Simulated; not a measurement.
Cell of CaF2-ML on HfS2 (HfS2 octahedral (1T); with S of the lower layer towards F of the upper; facing atoms over hollows or bridges; CaF2-ML a predicted or substrate-bound sheet, here free; layers strained to one cell), with its geometry taken from a PBE+D3(BJ) run:

```
CELL_PARAMETERS angstrom
      3.61773     0.00000     0.00000
     -1.80887     3.13305     0.00000
      0.00000     0.00000    25.90000
ATOMIC_POSITIONS crystal
  S  0.66667 0.33333 0.35608
  Hf 0.00000 0.00000 0.41226
  S  0.33333 0.66667 0.46823
  F  0.00000 0.00000 0.57081
  Ca 0.33333 0.66667 0.60694
  F  0.66667 0.33333 0.64360
```

The numbers are results of r2SCAN (plane waves to 500 eV, PAW), not measurements. No spin–orbit coupling. Its k-point mesh 9×9×1, Fermi–Dirac width 0.01 eV. A dipole correction is on.

Task: Give the plane-averaged electrostatic potential energy of an electron along the normal (the smooth PAW potential), about its mean over the cell, from 5 Å under the lowest atom to 5 Å over the highest.

Result: 
```
z (Å) | V (eV)
    4.317 | ############################## 3.19
    4.452 | ############################## 3.19
    4.586 | ############################## 3.19
    4.721 | ############################## 3.19
    4.856 | ############################## 3.19
    4.991 | ############################## 3.19
    5.126 | ############################## 3.19
    5.396 | ############################## 3.19
    5.531 | ############################## 3.19
    5.666 | ############################## 3.19
    5.801 | ############################## 3.19
    5.935 | ############################## 3.19
    6.070 | ############################## 3.19
    6.205 | ############################## 3.18
    6.340 | ############################## 3.18
    6.475 | ############################## 3.18
    6.610 | ############################## 3.18
    6.745 | ############################## 3.17
    6.880 | ############################## 3.17
    7.015 | ############################# 3.16
    7.284 | ############################# 3.11
    7.419 | ############################# 3.07
    7.554 | ############################# 3.00
    7.689 | ############################# 2.89
    7.824 | ############################# 2.73
    7.959 | ############################ 2.47
    8.094 | ############################ 2.07
    8.229 | ########################## 1.46
    8.364 | ######################### 0.49
    8.498 | ###################### -1.03
    8.633 | ################### -2.97
    8.768 | ############### -4.86
    8.903 | ############# -6.30
    9.038 | ########### -7.27
    9.308 | ######### -8.48
    9.443 | ######## -8.89
    9.578 | ######## -9.13
    9.712 | ######## -9.16
    9.847 | ####### -9.21
    9.982 | ####### -9.67
   10.117 | ##### -10.62
   10.252 | ### -11.74
   10.387 | # -12.63
   10.522 |  -13.17
   10.657 |  -13.38
   10.792 |  -13.27
   10.927 | # -12.84
   11.196 | #### -11.01
   11.331 | ###### -9.97
   11.466 | ####### -9.37
   11.601 | ####### -9.22
   11.736 | ####### -9.20
   11.871 | ######## -9.00
   12.006 | ######## -8.62
   12.141 | ######### -8.11
   12.276 | ########### -7.47
   12.410 | ############ -6.58
   12.545 | ############## -5.26
   12.680 | ################## -3.45
   12.815 | ##################### -1.45
   13.085 | ########################## 1.34
   13.220 | ########################### 2.03
   13.355 | ############################ 2.46
   13.490 | ############################# 2.72
   13.624 | ############################# 2.82
   13.759 | ############################# 2.81
   13.894 | ############################# 2.65
   14.029 | ############################ 2.37
   14.164 | ########################## 1.39
   14.299 | ####################### -0.31
   14.434 | #################### -2.11
   14.569 | ################# -3.78
   14.704 | ############### -5.15
   14.973 | ########### -7.37
   15.108 | ######### -8.25
   15.243 | ######## -9.01
   15.378 | ####### -9.56
   15.513 | ###### -10.21
   15.648 | #### -10.89
   15.783 | #### -10.91
   15.918 | ###### -10.21
   16.053 | ####### -9.45
   16.188 | ######## -8.88
   16.322 | ######### -8.15
   16.457 | ########### -7.30
   16.592 | ############# -6.31
   16.862 | ################# -3.90
   16.997 | #################### -2.28
   17.132 | ####################### -0.49
   17.267 | ########################## 1.26
   17.402 | ############################ 2.42
   17.536 | ############################# 2.80
   17.671 | ############################# 3.05
   17.806 | ############################## 3.20
   17.941 | ############################## 3.30
   18.076 | ############################## 3.35
   18.211 | ############################## 3.39
   18.346 | ############################## 3.40
   18.481 | ############################## 3.42
   18.616 | ############################## 3.42
   18.885 | ############################## 3.43
   19.020 | ############################## 3.44
   19.155 | ############################## 3.43
   19.290 | ############################## 3.44
   19.425 | ############################## 3.44
   19.560 | ############################## 3.44
   19.695 | ############################## 3.44
   19.830 | ############################## 3.44
   19.965 | ############################## 3.44
   20.099 | ############################## 3.44
   20.234 | ############################## 3.44
   20.369 | ############################## 3.44
   20.504 | ############################## 3.44
   20.774 | ############################## 3.44
   20.909 | ############################## 3.44
   21.044 | ############################## 3.44
   21.179 | ############################## 3.44
   21.314 | ############################## 3.44
   21.448 | ############################## 3.44
   21.583 | ############################## 3.44
```
